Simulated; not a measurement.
Step by step: formation energy of LiBi2Se3 (C2/m) from the elements

We look at the formation energy of LiBi2Se3 (C2/m) from the elements. Reaction: 3 Se (P3₁21) + 2 Bi (R-3m) + Li (bcc) → LiBi2Se3 (C2/m). Negative: the products are lower in energy. The value is per atom of the solid.

LiBi2Se3 (C2/m), 6 atoms in the cell; this is a structure built by hand that this text hasn't matched to a measured one; metallic (partly filled levels) with PBE. Conventional cell: a = 6.807 Å, b = 3.962 Å, c = 10.983 Å, α = γ = 90.00°, β = 101.46°.

The program with PAW potentials; structures come from PBE+D3(BJ) relaxations, nuclei static, no net charge. The program runs with its default PAW set. Other levels take these structures. The lattices are those relaxed with PBE+D3(BJ), so at other levels the solids can be strained, which adds to the spread. The runs are scalar-relativistic, without spin-orbit coupling.

Total energies of the cells in eV, at zero smearing width. They compare only within one column; the weights balance every element.

```tsv
cell	atoms	weight	PBE+D3(BJ)	PBEsol
LiBi2Se3 (C2/m)	6	+1	-41410.18767	-40962.54606
Se (P3₁21)	3	−1	-16408.21898	-16272.61948
Bi (R-3m)	2	−1	-24793.99222	-24483.99666
Li (bcc)	1	−1	-204.86466	-202.98910
```

PBE+D3(BJ): (-41410.18767) − (-16408.21898) − (-24793.99222) − (-204.86466) = -3.112 eV; dividing by 6 atoms gives -0.52 eV/atom.

PBEsol: (-40962.54606) − (-16272.61948) − (-24483.99666) − (-202.98910) = -2.941 eV; dividing by 6 atoms gives -0.49 eV/atom.

What follows from the PBE+D3(BJ) value: A formula unit of LiBi2Se3 has 6 atoms, so it forms with -0.5186 × 6 = -3.112 eV, or -300.3 kJ/mol at 96.485 kJ/mol per eV.
